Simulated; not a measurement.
# MoS2: point defects

The parent structure is a 21-atom supercell of MoS₂ in the 3R-MoS2 type structure (space group R3m, No. 160; a = 3.116 Å, c = 17.356 Å (hexagonal axes); layered, stacked along the Cartesian z axis) at its relaxed geometry.

One neutral defect a cell, atoms relaxed at fixed cell.

Level of theory: DFT with PBEsol-D3(BJ), PAW potentials and a 420 eV plane-wave cutoff, no spin-orbit coupling.

```tsv
change	gap of the supercell	pressure	largest displacement of a host atom from its site in the perfect cell
perfect supercell	0.59 eV	0.0 GPa	–
W on a Mo site	0.61 eV	0.2 GPa	0.01 Å
Li interstitial (started 2.07 Å from the nearest host atom)	zero	1.8 GPa	0.05 Å
Mo interstitial (started 2.07 Å from the nearest host atom), unshaken start	zero	4.6 GPa	0.10 Å
Mo vacancy	zero	-1.3 GPa	0.05 Å
```

The magnetic state is the one reached from the starting moments; the real material's order can differ, and small cells can't hold many antiferromagnetic ones. In so small a cell the defect repeats every few ångströms: this is an ordered compound, not a dilute defect. Gaps are read on a 4×4×4 k-mesh, which can miss the band edges: the perfect crystal's 3-atom cell on a 12×12×12 mesh gives 0.50 eV, so the small difference between the perfect and the W-doped supercell isn't resolved. The mesh is also coarse for the gapless cases. The Mo interstitial started from unshaken host atoms at a site of low symmetry and relaxed to a threefold one (space group R3); the other defects started slightly shaken. With W present, leaving out spin-orbit coupling can change the band edges. Starting moments died away, wholly or in part, for W on a Mo site, Li interstitial (started 2.07 Å from the nearest host atom), Mo interstitial (started 2.07 Å from the nearest host atom) and Mo vacancy; another magnetic solution may exist. Gaps under 0.05 eV are given as zero.
